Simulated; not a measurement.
Take BP in the zinc blende structure (space group F-43m, No. 216) as the base.

```yaml
crystal:
  lattice:
    - [0.00000, 2.26828, 2.26828]
    - [2.26828, 0.00000, 2.26828]
    - [2.26828, 2.26828, 0.00000]
  atoms:
    - { symbol: P, position: [0.75000, 0.75000, 0.75000] }
    - { symbol: B, position: [0.00000, 0.00000, 0.00000] }
```

The values are results of r2SCAN, PAW, 500 eV (no SOC), not measurements.

Before the change:

- Gap between the host's bands = 1.41 eV

It is then changed as follows: 0.0467 electrons added to each cell, a density of 2.0×10^21 cm⁻³, with a uniform compensating background at fixed cell and a 300 K Fermi–Dirac width.

### Question
What happens to the gap between the host's bands and Fermi level from band edge?

### Answer
The gap between the host's bands drops by 0.01 eV, from 1.41 eV to 1.40 eV; the Fermi level relative to the doped band's edge (positive inside the band; to 0.05 eV) amounts to +0.40 eV.

Carriers are added with a uniform compensating background; total energy and stress of such cells depend on the potential's zero and are not compared; many-body gap narrowing is missing at this level. Stability against distortions was not tested.
